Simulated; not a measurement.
Cell and atoms of liquid or glassy (it is in mid-quench) germanium (Ge48): The frame is taken from the quench, at a set temperature of 1015 K (mean kinetic temperature of the ramp that ends there 1065 K), run with the CHGNet potential and a short-range wall. The volume is set by the preparation, not predicted. It is a model cell: composition and starting density were chosen by hand, and all elements were melted together. Levels lie close to the Fermi energy in this frame, and no moments were tried. The stretch lasted under a few ps.

```yaml
crystal:
  lattice:
    - [10.58159, 0.00000, 0.00000]
    - [0.00000, 10.58159, 0.00000]
    - [0.00000, 0.00000, 10.58159]
  atoms:
    - { symbol: Ge, position: [0.69756, 0.23470, 0.31792] }
    - { symbol: Ge, position: [0.41623, 0.29905, 0.43608] }
    - { symbol: Ge, position: [0.77870, 0.18511, 0.66557] }
    - { symbol: Ge, position: [0.52589, 0.08877, 0.22670] }
    - { symbol: Ge, position: [0.91443, 0.83560, 0.36282] }
    - { symbol: Ge, position: [0.85407, 0.36606, 0.14687] }
    - { symbol: Ge, position: [0.17103, 0.12338, 0.29410] }
    - { symbol: Ge, position: [0.32888, 0.93205, 0.21510] }
    - { symbol: Ge, position: [0.07543, 0.20254, 0.68232] }
    - { symbol: Ge, position: [0.19773, 0.81884, 0.39494] }
    - { symbol: Ge, position: [0.12091, 0.26849, 0.06773] }
    - { symbol: Ge, position: [0.05105, 0.37550, 0.31626] }
    - { symbol: Ge, position: [0.40063, 0.29178, 0.13095] }
    - { symbol: Ge, position: [0.60186, 0.88743, 0.71075] }
    - { symbol: Ge, position: [0.26118, 0.75971, 0.09679] }
    - { symbol: Ge, position: [0.86761, 0.75267, 0.94428] }
    - { symbol: Ge, position: [0.90637, 0.17021, 0.85814] }
    - { symbol: Ge, position: [0.30055, 0.93420, 0.71508] }
    - { symbol: Ge, position: [0.07325, 0.85137, 0.17480] }
    - { symbol: Ge, position: [0.00860, 0.03066, 0.50831] }
    - { symbol: Ge, position: [0.88116, 0.91365, 0.67080] }
    - { symbol: Ge, position: [0.51975, 0.63436, 0.62893] }
    - { symbol: Ge, position: [0.55278, 0.52417, 0.37413] }
    - { symbol: Ge, position: [0.90711, 0.09342, 0.30519] }
    - { symbol: Ge, position: [0.78716, 0.46460, 0.36386] }
    - { symbol: Ge, position: [0.96301, 0.54460, 0.99271] }
    - { symbol: Ge, position: [0.08928, 0.96547, 0.79429] }
    - { symbol: Ge, position: [0.69965, 0.91924, 0.29718] }
    - { symbol: Ge, position: [0.47057, 0.51113, 0.02044] }
    - { symbol: Ge, position: [0.44374, 0.80880, 0.40137] }
    - { symbol: Ge, position: [0.31226, 0.12250, 0.51840] }
    - { symbol: Ge, position: [0.53356, 0.45005, 0.79492] }
    - { symbol: Ge, position: [0.75450, 0.51037, 0.84693] }
    - { symbol: Ge, position: [0.68441, 0.62996, 0.04749] }
    - { symbol: Ge, position: [0.23831, 0.53597, 0.06581] }
    - { symbol: Ge, position: [0.43371, 0.89510, 0.90986] }
    - { symbol: Ge, position: [0.25977, 0.33813, 0.69726] }
    - { symbol: Ge, position: [0.27371, 0.45582, 0.33835] }
    - { symbol: Ge, position: [0.71064, 0.26464, 0.90875] }
    - { symbol: Ge, position: [0.03388, 0.66361, 0.46710] }
    - { symbol: Ge, position: [0.30357, 0.56141, 0.71046] }
    - { symbol: Ge, position: [0.43560, 0.24414, 0.83047] }
    - { symbol: Ge, position: [0.52537, 0.68165, 0.21333] }
    - { symbol: Ge, position: [0.94569, 0.66143, 0.68854] }
    - { symbol: Ge, position: [0.59443, 0.11212, 0.53210] }
    - { symbol: Ge, position: [0.25164, 0.05042, 0.98102] }
    - { symbol: Ge, position: [0.90508, 0.37923, 0.53525] }
    - { symbol: Ge, position: [0.15566, 0.70996, 0.81435] }
```

Method: PBE, scalar-relativistic without spin-orbit coupling (plane waves to 420 eV, PAW). Sampling: one k-point at (1/4, 1/4, 1/4); Fermi-Dirac width 0.1 eV; no spin polarisation. One k-point is coarse where levels lie close to the Fermi energy, as here: forces can move by some tenths of an eV/Å on a denser mesh.

Q: What static pressure (without the ions' kinetic part) does the frame have on this sampling and cutoff?

A: 0.43 GPa

Q: Predict the force on each atom.

A: 
| atom | Fx | Fy | Fz |
|---|---|---|---|
| Ge1 | -0.09 | -0.24 | 0.51 |
| Ge2 | 1.33 | 1.00 | -0.54 |
| Ge3 | 0.31 | 0.13 | -0.47 |
| Ge4 | -0.08 | 0.08 | -0.04 |
| Ge5 | -0.46 | 0.15 | -0.57 |
| Ge6 | 0.54 | 0.36 | -0.55 |
| Ge7 | -0.39 | 0.25 | -0.48 |
| Ge8 | 0.87 | 1.83 | 0.57 |
| Ge9 | -0.67 | -0.05 | -0.08 |
| Ge10 | -0.07 | 0.27 | 0.51 |
| Ge11 | 0.36 | -0.24 | 0.21 |
| Ge12 | -0.42 | -0.12 | 0.13 |
| Ge13 | -0.48 | 0.19 | -0.05 |
| Ge14 | -0.14 | -0.10 | -0.55 |
| Ge15 | 1.00 | -0.82 | -1.87 |
| Ge16 | 0.00 | 0.85 | 0.02 |
| Ge17 | 1.88 | -0.85 | 0.35 |
| Ge18 | 1.09 | 0.03 | -0.68 |
| Ge19 | -1.73 | 0.88 | 0.08 |
| Ge20 | 0.85 | 0.28 | 0.06 |
| Ge21 | -0.85 | -0.12 | 0.97 |
| Ge22 | 0.05 | 0.48 | -0.60 |
| Ge23 | 0.02 | -0.80 | 1.42 |
| Ge24 | 0.15 | -0.12 | -0.68 |
| Ge25 | -0.67 | 0.82 | -0.53 |
| Ge26 | 0.61 | -0.77 | 0.12 |
| Ge27 | -0.78 | 0.20 | 0.82 |
| Ge28 | -0.50 | 0.19 | 0.03 |
| Ge29 | 0.00 | -0.46 | 0.24 |
| Ge30 | 0.49 | 0.43 | 0.90 |
| Ge31 | -0.73 | -1.51 | 0.84 |
| Ge32 | -0.29 | 0.62 | -0.46 |
| Ge33 | 1.19 | -0.12 | -0.39 |
| Ge34 | 0.56 | 0.27 | 0.09 |
| Ge35 | -0.67 | -1.30 | 0.13 |
| Ge36 | 0.02 | 0.03 | 0.10 |
| Ge37 | 0.50 | -0.44 | -0.28 |
| Ge38 | -0.03 | 0.80 | -0.78 |
| Ge39 | -1.53 | 0.59 | 0.49 |
| Ge40 | -0.20 | -1.25 | -0.10 |
| Ge41 | 0.16 | 0.70 | -0.44 |
| Ge42 | 0.06 | -1.39 | 0.39 |
| Ge43 | -0.48 | 0.51 | -0.66 |
| Ge44 | -0.37 | -0.31 | 0.78 |
| Ge45 | -0.50 | -0.49 | -0.46 |
| Ge46 | -0.27 | 0.11 | -0.14 |
| Ge47 | 0.84 | -0.53 | 1.06 |
| Ge48 | -0.52 | -0.05 | 0.60 |
(forces in eV/Å)
